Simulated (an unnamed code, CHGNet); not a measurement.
C (diamond structure), {110} plane, cut in the gap of 1.26 Å, slip along 1/2<110>

One fault in a tilted periodic cell of 12 layers (15.153 Å high, held); atoms relax along the normal alone, which with the held height raises the peaks somewhat. Slip vector 2.526 Å long. Levels: PBE (unnamed code, plane waves, PAW) and the machine-learned potential CHGNet 0.3.0.

No spin-orbit coupling.

```
fraction of slip  CHGNet γ (mJ/m²)  PBE γ (mJ/m²)
----------------  ----------------  -------------
0.000                            0              0
0.083                          367            661
0.167                         1530           2600
0.250                         3610              ?
0.333                         6410              ?
0.417                         7910          11900
0.500                         8310          13400
0.583                         7910          11900
0.667                         6410              ?
0.750                         3610              ?
0.833                         1530           2600
0.917                          367            662
```

Complete the blanks.


- 0.250, PBE γ (mJ/m²): 5590
- 0.333, PBE γ (mJ/m²): 8990
- 0.667, PBE γ (mJ/m²): 8990
- 0.750, PBE γ (mJ/m²): 5590

At the PBE peak CHGNet gives 62 % of the PBE energy.
